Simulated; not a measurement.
Output of an unnamed-code run (abridged):

```
WARN basis.ecutwfc = 420 eV, the default
WARN dft: RAYON_NUM_THREADS=1 ignored (pool sized by the plan → 1); use --threads N
Pseudopotentials: kind: paw
Pseudopotential: Ti, paw, valence charge 12
Pseudopotential: Al, paw, valence charge 3
Crystal: 4 atoms, lattice volume = 164.529 Å³
Basis set: ecut = 420 eV, 3239 PW (Γ), exchange–correlation on 40×40×270 points (8 copies of the dense FFT grid, shifted against one another)
Bands: 19, of which v1, the nominal top of the filled ones, is band 15 counted from 1 (14 counted from 0)
Symmetry: 8 space group operations
Space group: P4mm (ITA 99), of the structure as read, at distance tolerance 5.5e-5 Å
k-points: 15 of 64
Initial density: superposition of atomic densities (neutral atoms: chi_scale 0, normalization atom), corrected by the library's trained network
Initial wavefunctions: pseudopotential atomic-orbital guess
Eigensolver: davidson
Functional: x = pbe(κ = 0.804, μ = 0.2195149727645171), c = pbe(β = 0.06672455060314922)
SCF iter   1: F=—  HF=-6073.796537 eV  |F-HF|=—  |Δ(HF+E_count)|=         —  Δρ=9.95e-3  dr2=1.68e0  ethr=1.77e-3  ⟨swp⟩=7.2  Hψ=1560  notcnv=0
all-band conjugate gradients solve this SCF's bands
preconditioner: auto → LDOS
SCF iter   2: F=—  HF=-6073.765594 eV  |F-HF|=—  |Δ(HF+E_count)|=   3.09e-2  Δρ=3.57e-3  dr2=8.04e-2  ethr=1.77e-3  ⟨swp⟩=1.9  Hψ=428  notcnv=0
SCF iter   3: F=—  HF=-6073.767048 eV  |F-HF|=—  |Δ(HF+E_count)|=   1.45e-3  Δρ=1.58e-3  dr2=1.85e-2  ethr=2.68e-4  ⟨swp⟩=2.9  Hψ=401  notcnv=0
SCF iter   4: F=—  HF=-6073.766385 eV  |F-HF|=—  |Δ(HF+E_count)|=   6.63e-4  Δρ=2.92e-4  dr2=7.04e-4  ethr=6.17e-5  ⟨swp⟩=2.1  Hψ=358  notcnv=0
SCF iter   5: F=—  HF=-6073.766377 eV  |F-HF|=—  |Δ(HF+E_count)|=   8.16e-6  Δρ=8.58e-5  dr2=3.13e-5  ethr=2.35e-6  ⟨swp⟩=2.0  Hψ=387  notcnv=0
SCF iter   6: F=—  HF=-6073.766503 eV  |F-HF|=—  |Δ(HF+E_count)|=   1.27e-4  Δρ=4.10e-5  dr2=6.05e-6  ethr=1.04e-7  ⟨swp⟩=2.3  Hψ=379  notcnv=0
SCF iter   7: F=—  HF=-6073.766508 eV  |F-HF|=—  |Δ(HF+E_count)|=   4.96e-6  Δρ=1.79e-5  dr2=2.88e-6  ethr=2.02e-8  ⟨swp⟩=2.3  Hψ=389  notcnv=0
SCF iter   8: F=—  HF=-6073.766509 eV  |F-HF|=—  |Δ(HF+E_count)|=   8.91e-7  Δρ=8.21e-6  dr2=4.19e-7  ethr=9.60e-9  ⟨swp⟩=1.8  Hψ=324  notcnv=0
SCF iter   9: F=-6073.766509 eV  HF=-6073.766509 eV  |F-HF|=6.59e-9  |Δ(HF+E_count)|=   7.79e-8  Δρ=2.85e-6  dr2=2.17e-8  ethr=3.33e-10  ⟨swp⟩=6.9  Hψ=1325  notcnv=0
SCF 1 converged in 9 iterations: F = -6073.766509 eV  dr2 = 2.17e-8
SCF converged after 9 iterations
Free energy (F): -6073.766509 eV
Harris-Foulkes:  -6073.766509 eV  (|F-HF|=6.59e-9)
Internal energy: -6073.717282 eV  (E = F + TS)
E sigma→0 (E₀):  -6073.741896 eV
Entropy (-TS):   -0.049227 eV (-12.307 meV/atom)
Fermi energy:    1.953925 eV
--- Per-component energies (eV) ---
  E_band       = -601.385307
  E_kinetic    = 585.775984
  E_local      = -14773.073480  (includes V_loc(G=0)·N_el)
  E_nonlocal   = 38.834369
  E_hartree    = 7097.479693
  E_xc         = -271.396350
  E_vxc        = -297.745432  (∫ρ·V_xc dr)
  E_paw        = -3030.651237  (= ΣΔE_a)
  E_vpaw       = -350.144671  (= ΣTr[D̂ρ^β])
  E_aug_tail   = 0.000235  (compensation charges beyond the density's cutoff)
  E_ewald      = 4279.313504
  E_smearing   = -0.049227  (= −TS)
  E_closure    = 0.000000  (closes the sum)
  Σ components = -6073.766509   (vs F -6073.766509, Δ=0.00e0)
--- Forces (eV/Å), atoms counted from 1 ---
  atom   1  Ti    -0.00000000     0.00000000     0.49204523
  atom   2  Ti    -0.00000000     0.00000000     0.42387680
  atom   3  Al     0.00000000     0.00000000    -0.44213408
  atom   4  Al     0.00000000     0.00000000    -0.47378344
  max |Σ_I F_I| component: 4.51e-6 eV/Å
--- Stress (GPa, compression-positive) ---
       -3.082724       0.000000      -0.000000
        0.000000      -3.082724       0.000000
       -0.000000       0.000000      -2.011115
  P = ⅓ Tr σ = -2.7255 GPa (-27.255 kbar)
  The stress holds the Pulay correction. Without it, at fixed plane waves, as pw.x and ABINIT print it: P = -2.7418 GPa
--- Band table (eV; the first three rows and the last of 15) ---
  k-point 0: bands = ["-55.0141", "-54.7803", "-31.4402", "-31.2169", "-30.9757", "-30.9757", "-30.7521", "-30.7521", "-6.6169", "-5.6943", "-2.4906", "-0.7607", "1.1249", "1.2133", "1.4327", "1.9528", "2.3852", "3.6742", "3.6742"]
  k-point 1: bands = ["-55.0070", "-54.7731", "-31.4333", "-31.2093", "-31.0368", "-30.9705", "-30.8150", "-30.7467", "-6.3283", "-5.4398", "-2.1795", "-0.4917", "1.2306", "1.3573", "1.4672", "1.9266", "2.3749", "3.3579", "3.7302"]
  k-point 2: bands = ["-54.9898", "-54.7556", "-31.4166", "-31.1910", "-31.1823", "-30.9648", "-30.9579", "-30.7337", "-5.4867", "-4.6960", "-1.3298", "0.1751", "1.0285", "1.2779", "1.5212", "1.8401", "2.4554", "3.0761", "3.8623"]
  k-point 14: bands = ["-54.9183", "-54.6827", "-31.3492", "-31.3293", "-31.3293", "-31.1175", "-31.1137", "-31.1137", "-1.0223", "-0.2326", "0.0005", "0.0005", "1.0440", "1.0440", "1.9586", "2.6908", "2.6908", "3.2843", "3.6945"]
```

The structure:

```
CELL_PARAMETERS angstrom
      2.86106     0.00000     0.00000
      0.00000     2.86106     0.00000
      0.00000     0.00000    20.09960
ATOMIC_POSITIONS crystal
  Ti 0.50000 0.50000 0.34827
  Ti 0.50000 0.50000 0.55058
  Al 0.00000 0.00000 0.44942
  Al 0.00000 0.00000 0.65173
```

Q: Reconstruct the input of this run.

A: Other spellings and defaults could give the same log, and not every line can be read from it. The input that was run (DFT, PBE, plane waves, default PAW files):

Unnamed-code input:
```yaml
# AlTi
crystal:
  lattice:
    - [2.861062, 0.000000, 0.000000]
    - [0.000000, 2.861062, 0.000000]
    - [0.000000, 0.000000, 20.099600]
  atoms:
    - { symbol: Ti, position: [0.500000, 0.500000, 0.348266] }
    - { symbol: Ti, position: [0.500000, 0.500000, 0.550578] }
    - { symbol: Al, position: [0.000000, 0.000000, 0.449422] }
    - { symbol: Al, position: [0.000000, 0.000000, 0.651734] }
kpoints:
  mp_grid:
    grid: [8, 8, 1]
hamiltonian:
  xc: pbe
  pseudopotentials:
    kind: paw
scf:
  occupations:
    method: fermi_dirac
    width: 0.05
output:
  forces: true
  eigenvalues: true
  stress: true
```

The starting cell comes from a database of computed structures (which also holds hypothetical and non-ambient phases and stackings), without a prior relaxation at this level. The slab is cut from that crystal, and its faces are unrelaxed. Its lattice was rescaled in the plane by a random factor within 2.5 % of one. Spin polarisation is off. The two faces of this cut differ, and no dipole correction was used.

The unnamed code is a quantum-chemistry and plane-wave program.
